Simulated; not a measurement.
A calculation on PbI2 (R-3m, No. 166, 6 atoms in the cell; start COD 9009143) returned lattice constant a 4.556 Å, lattice parameter c 42.024 Å, cohesive energy 2.81 eV/atom.

Problem. Which level of theory produced these numbers?
A. r²SCAN
B. PBE-D3(BJ)
C. PBE
D. LDA

Solution. B, PBE-D3(BJ)

The others give: LDA 4.465 Å, 40.947 Å, 3.10 eV/atom; PBE 4.674 Å, 46.896 Å, 2.53 eV/atom; r²SCAN 4.628 Å, 43.933 Å, 2.55 eV/atom.

Unless a cell is named, each level is at its own relaxed cell (LDA 39.27, PBE 49.29, PBE-D3(BJ) 41.98, r²SCAN 45.26 Å³/atom).

Caveats: the relaxation could not lower the start's symmetry, so the cell can be a saddle point above a distorted one (LDA, PBE, r²SCAN, PBE-D3(BJ)). The program's density-functional and Hartree–Fock values are scalar-relativistic unless marked +SOC, with PAW data made under PBE.
